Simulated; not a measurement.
Reference: RhSi (P2_13), PBEsol, DFPT electron-phonon coupling, linearised Boltzmann equation (plane waves, PAW, scalar-relativistic); geometry: relaxed with this functional, without spin-orbit coupling.

```yaml
crystal:
  lattice:
    - [4.67240, 0.00000, 0.00000]
    - [0.00000, 4.67240, 0.00000]
    - [0.00000, 0.00000, 4.67240]
  atoms:
    - { symbol: Si, position: [0.15790, 0.34210, 0.65790] }
    - { symbol: Si, position: [0.34210, 0.65790, 0.15790] }
    - { symbol: Si, position: [0.65790, 0.15790, 0.34210] }
    - { symbol: Si, position: [0.84210, 0.84210, 0.84210] }
    - { symbol: Rh, position: [0.84741, 0.65259, 0.34741] }
    - { symbol: Rh, position: [0.65259, 0.34741, 0.84741] }
    - { symbol: Rh, position: [0.34741, 0.84741, 0.65259] }
    - { symbol: Rh, position: [0.15259, 0.15259, 0.15259] }
```

| Item | Value |
|---|---|
| resistivity at 300 K | 62 μΩ·cm |

Question: Replace Rh by Co on the same sites and relax. What happens?

Answer: CoSi (P2_13): volume per atom 12.8 to 10.5 Å³; resistivity at 300 K stays about the same (62 μΩ·cm to 60 μΩ·cm).

Moves up to 12 % count as about the same. Metals; harmonic phonons alone scatter; means over directions. Halving the electron mesh moves these values by up to 8 %; q meshes are mostly untested. Spin-orbit coupling is left out.

Computed structure with no diffraction record at hand here (it may be known, metastable or hypothetical): RhSi (P2_13). Treated as nonmagnetic (a ferromagnetic start lost its moment, other orders weren't tried): CoSi (P2_13).
